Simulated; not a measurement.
Start of a relaxation of SnSe2 on SnSe2 on SnSe2 on SnSe2 on SnSe2 (SnSe2 octahedral (1T); facing Se atop Se, which symmetry holds and which is mostly a maximum against sliding):

```
CELL_PARAMETERS angstrom
      3.82388     0.00000     0.00000
     -1.91194     3.31158     0.00000
      0.00000     0.00000    46.30000
ATOMIC_POSITIONS crystal
  Se 0.66667 0.33333 0.19438
  Sn 0.00000 0.00000 0.22873
  Se 0.33333 0.66667 0.26307
  Se 0.33333 0.66667 0.33002
  Sn 0.66667 0.33333 0.36436
  Se 0.00000 0.00000 0.39870
  Se 0.00000 0.00000 0.46566
  Sn 0.33333 0.66667 0.50000
  Se 0.66667 0.33333 0.53434
  Se 0.66667 0.33333 0.60130
  Sn 0.00000 0.00000 0.63564
  Se 0.33333 0.66667 0.66998
  Se 0.33333 0.66667 0.73693
  Sn 0.66667 0.33333 0.77127
  Se 0.00000 0.00000 0.80562
```

Computed with PBE+D3(BJ) (plane waves to 420 eV, PAW). Spin–orbit coupling is left out. Its k-point mesh 9×9×1, Fermi–Dirac width 0.01 eV. A dipole correction is on.

Held fixed: the whole cell; free forces relaxed under 0.012 eV/Å.

What does it relax into, and how much energy is released?

The energy falls by 0.403 eV, and the end has space group P-3m1, which the start had and the run cannot lower; the largest move of an atom within the cell is 1.174 Å (Se15).

```
CELL_PARAMETERS angstrom
      3.82388     0.00000     0.00000
     -1.91194     3.31158     0.00000
      0.00000     0.00000    46.30000
ATOMIC_POSITIONS crystal
  Se 0.66667 0.33333 0.16903
  Sn 0.00000 0.00000 0.20362
  Se 0.33333 0.66667 0.23822
  Se 0.33333 0.66667 0.31721
  Sn 0.66667 0.33333 0.35184
  Se 0.00000 0.00000 0.38648
  Se 0.00000 0.00000 0.46537
  Sn 0.33333 0.66667 0.50000
  Se 0.66667 0.33333 0.53464
  Se 0.66667 0.33333 0.61352
  Sn 0.00000 0.00000 0.64815
  Se 0.33333 0.66667 0.68278
  Se 0.33333 0.66667 0.76179
  Sn 0.66667 0.33333 0.79639
  Se 0.00000 0.00000 0.83097
```
